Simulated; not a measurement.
**Stacking variants in hypothetical CdI2 type TaO2**

The parent structure is TaO$_{2}$ in the CdI2 type structure (space group P-3m1, No. 164; a = 3.029 Å, c = 4.768 Å; a hypothetical phase, not in the database extracts checked; layered, stacked along the Cartesian z axis).

Each stacking is fully relaxed; a/√3 is a third of the long diagonal of a hexagonal layer's cell, and shifts in brackets are in units of the in-plane vectors.

The values are results of PBE-D3(BJ) (PAW; 420 eV plane waves; no SOC), not measurements.

Notes on the quantities. energy relative to the base: σ→0; to 0.01 eV only: unlike meshes or grids.

```csv
change,energy relative to the base,density,shortest interatomic distance
base,0.00 eV/atom,9.33 g/cm³,2.078 Å
"two layers a cell, second turned by 180° and not shifted, start P6_3/mmc",+0.02 eV/atom,8.67 g/cm³,2.078 Å
"two layers a cell, second turned by 180° and shifted by a/√3 one way, start P6_3mc",0.00 eV/atom,9.35 g/cm³,2.077 Å
"two layers a cell, second shifted by a/√3 one way, start P-3m1",+0.01 eV/atom,9.03 g/cm³,2.077 Å
"one layer a cell, next layer shifted by a/√3 the other way, start R-3m",+0.02 eV/atom,8.64 g/cm³,2.078 Å
"one layer a cell, next layer shifted by a/√3 one way, start R-3m",-0.01 eV/atom,9.47 g/cm³,2.077 Å
```

Whether these cells are dynamically stable was not tested. No Hubbard U is applied, and correlation can decide whether such a compound is a metal. The final runs are not spin-polarised. An odd electron count without spin: TaO2.
